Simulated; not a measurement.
Band offsets of GaAs less AlAs at a (001) junction, both in the zinc blende type on the lattice of Ge strained by -2 %, plain interfaces, from a 6/6 superlattice relaxed at PBE. Every level ran on that geometry; hybrids on coarser meshes.

Levels used, each named beside its values: PBE (plane waves to 420 eV, PAW); HSE06 (plane waves to 420 eV, PAW); HSE06 with spin-orbit coupling (plane waves to 420 eV, PAW). Geometries and values that name no level are of the first. Values not marked SOC have no spin–orbit coupling; PBE gaps are too small against experiment. Its k-point mesh 8×8×1, Fermi–Dirac width 0.01 eV. HSE06 ran on meshes of its own (5×5×4, 4×4×1, 4×4×3); its edges and gaps are taken over the mesh and over extra points off it, mostly where PBE has its edges.

```csv
level,valence offset (eV),conduction offset (eV),alignment
PBE,+0.48,-0.68,type I
"HSE06 edges, PBE line-up",…,…,…
HSE06,…,…,–
HSE06+SOC,…,…,…
```

**Question.** Fill in the missing entries.

**Answer.** 
- HSE06 edges, PBE line-up, valence offset (eV): +0.52
- HSE06 edges, PBE line-up, conduction offset (eV): -0.39
- HSE06 edges, PBE line-up, alignment: type I
- HSE06, valence offset (eV): +0.54
- HSE06, conduction offset (eV): -0.38
- HSE06+SOC, valence offset (eV): +0.55
- HSE06+SOC, conduction offset (eV): -0.36
- HSE06+SOC, alignment: type I

Against the last row, PBE's valence offset differs by -0.07 eV and its conduction offset by -0.32 eV (PBE less that row).
